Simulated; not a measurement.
A 54-atom cell of Zr on the W site in bcc W, charge 0, off equilibrium (a step of a relaxation). Calculation: PBE, PAW (plane waves to 420 eV). 4×4×4 shifted k-points, no spin polarisation. The relaxation began from host sites. No random moves were made, so the site's symmetry is held.

```
54
Lattice="9.553 0.000 0.000 0.000 9.553 0.000 0.000 0.000 9.553" Properties=species:S:1:pos:R:3 pbc="T T T"
Zr     0.000     0.000     0.000
W      1.592     1.592     1.592
W      0.000     0.000     3.184
W      1.592     1.592     4.776
W      0.000     0.000     6.369
W      1.592     1.592     7.961
W      0.000     3.184     0.000
W      1.592     4.776     1.592
W      0.000     3.184     3.184
W      1.592     4.776     4.776
W      0.000     3.184     6.369
W      1.592     4.776     7.961
W      0.000     6.369     0.000
W      1.592     7.961     1.592
W      0.000     6.369     3.184
W      1.592     7.961     4.776
W      0.000     6.369     6.369
W      1.592     7.961     7.961
W      3.184     0.000     0.000
W      4.776     1.592     1.592
W      3.184     0.000     3.184
W      4.776     1.592     4.776
W      3.184     0.000     6.369
W      4.776     1.592     7.961
W      3.184     3.184     0.000
W      4.776     4.776     1.592
W      3.184     3.184     3.184
W      4.776     4.776     4.776
W      3.184     3.184     6.369
W      4.776     4.776     7.961
W      3.184     6.369     0.000
W      4.776     7.961     1.592
W      3.184     6.369     3.184
W      4.776     7.961     4.776
W      3.184     6.369     6.369
W      4.776     7.961     7.961
W      6.369     0.000     0.000
W      7.961     1.592     1.592
W      6.369     0.000     3.184
W      7.961     1.592     4.776
W      6.369     0.000     6.369
W      7.961     1.592     7.961
W      6.369     3.184     0.000
W      7.961     4.776     1.592
W      6.369     3.184     3.184
W      7.961     4.776     4.776
W      6.369     3.184     6.369
W      7.961     4.776     7.961
W      6.369     6.369     0.000
W      7.961     7.961     1.592
W      6.369     6.369     3.184
W      7.961     7.961     4.776
W      6.369     6.369     6.369
W      7.961     7.961     7.961
```

Task: Which atoms (counted from 1) feel the largest forces, and how much energy is released by the end of this relaxation?

Result: 
```
atom     Fx     Fy     Fz  size (eV/Å)
----  -----  -----  -----  -----------
W2     0.47   0.47   0.47         0.82
W6     0.47   0.47  -0.47         0.82
W14    0.47  -0.47   0.47         0.82
W18    0.47  -0.47  -0.47         0.82
W50   -0.47  -0.47   0.47         0.82
W54   -0.47  -0.47  -0.47         0.82
W42   -0.47   0.47  -0.47         0.82
W38   -0.47   0.47   0.47         0.82
```
Relaxation lowers the energy by 0.14 eV.
